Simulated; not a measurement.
A junction of GaP and GaAs (wurtzite type) with the (10-10) plane, the lattice of GaAs, plain interfaces has a valence offset of +0.23 eV and a conduction offset of -0.35 eV (GaAs less GaP; cell of 4/4 layers).

Plane-wave PAW runs of the program at 420 eV without spin–orbit coupling: superlattices relaxed at PBE give the line-up of the potential, and HSE06 the edges of the strained bulks, on coarser meshes and at the points of PBE's edges. Conduction edges are the lowest valleys, and lattices are PBE's, which mostly lie over measured ones. Materials are held in the type named, stable or not, and perovskites are cubic and untilted by symmetry.

The pair is picked from cases where an offset moves by 0.05 eV or more; larger jumps than 0.2 eV per 1 % of strain, or 0.6 eV, are left out as doubtful line-ups.

Question: How do they change on going to the lattice of GaP, all else kept?

Answer: The valence offset moves by +0.42 eV to +0.65 eV, and the conduction offset moves by -0.25 eV to -0.60 eV.
